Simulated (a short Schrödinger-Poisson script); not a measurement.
## Gated Al0.25Ga0.75N/GaN polarisation-induced gas

Structure: gated Al0.25Ga0.75N/GaN polarisation-induced gas, at 300 K.

```csv
layer,material,thickness (nm),Na (cm⁻³)
1,Al0.25Ga0.75N,10,-
2,GaN,6000,6e14
```

Constants are typed, rounded textbook-type inputs, not results; the design itself was drawn at random and stands for no fabricated device. Al0.25Ga0.75N: permittivity 9.35, conduction-band edge (eV) 0.336, gap (eV) 3.91, electron mass (mₑ) 0.23, Nv at 300 K (cm⁻³) 4.6e19. GaN: permittivity 9.5, conduction-band edge (eV) 0, gap (eV) 3.43, Nv at 300 K (cm⁻³) 4.6e19.

Channel valleys (confinement mass, in-plane density-of-states mass, number): Γ 0.2, 0.2, 1. At the gate the conduction-band edge of layer 1 lies 1.17 eV − eVg above the Fermi level of the channel; the field vanishes at the back. Sheet of polarisation charge: +1.2e13 e/cm² at 10 nm from the gate. The barrier under the gate holds no holes. Gaps are held at their typed values at every temperature. Mesh 0.08 nm at interfaces.

Solved with a short Schrödinger-Poisson script written for these runs: 1D Poisson equation in equilibrium, electrons quantum, Hartree plus LDA exchange-correlation (BenDaniel-Duke, 40 states a valley, the channel's in-plane mass for all, wave functions free to enter the barrier), parabolic valleys, classical holes, full ionisation, no traps, pinning or gate leakage.

| Vg (V) | electrons (cm⁻²) | in the channel layer | C (μF/cm²) | Γ E0 (meV) | Γ E1 (meV) |
|---|---|---|---|---|---|
| 0.5 | 8.81e12 | 8.04e12 | 0.766 | -92.8 | 24.1 |
| 0.35 | 8.10e12 | 7.46e12 | 0.760 | -85.0 | 27.0 |
| 0.2 | 7.39e12 | 6.87e12 | 0.755 | -77.1 | 29.9 |
| 0.05 | 6.69e12 | 6.27e12 | 0.749 | -69.0 | 32.8 |
| -0.1 | 5.99e12 | 5.66e12 | 0.743 | -60.8 | 35.7 |
| -0.25 | 5.29e12 | 5.04e12 | 0.737 | -52.3 | 38.6 |
| -0.4 | 4.61e12 | 4.42e12 | 0.730 | -43.6 | 41.6 |
| -0.55 | 3.93e12 | 3.79e12 | 0.721 | -34.5 | 44.8 |
| -0.7 | 3.26e12 | 3.17e12 | 0.711 | -24.7 | 48.3 |
| -0.85 | 2.60e12 | 2.54e12 | 0.697 | -14.1 | 52.3 |
| -1 | 1.95e12 | 1.92e12 | 0.678 | -2.0 | 57.1 |
| -1.15 | 1.33e12 | 1.32e12 | 0.647 | 12.8 | 63.6 |
| -1.3 | 7.51e11 | 7.46e11 | 0.591 | 33.0 | 74.1 |
| -1.45 | 2.54e11 | 2.53e11 | 0.448 | 67.9 | 97.2 |
| -1.6 | 9.24e9 | 9.22e9 | 0.0570 | 160.3 | 180.2 |
| -1.75 | 2.96e7 | 2.95e7 | 0.00395 | 310.0 | 328.7 |

Gate voltages with under 1e6 electrons/cm² are left out.

Subbands count from the Fermi level.
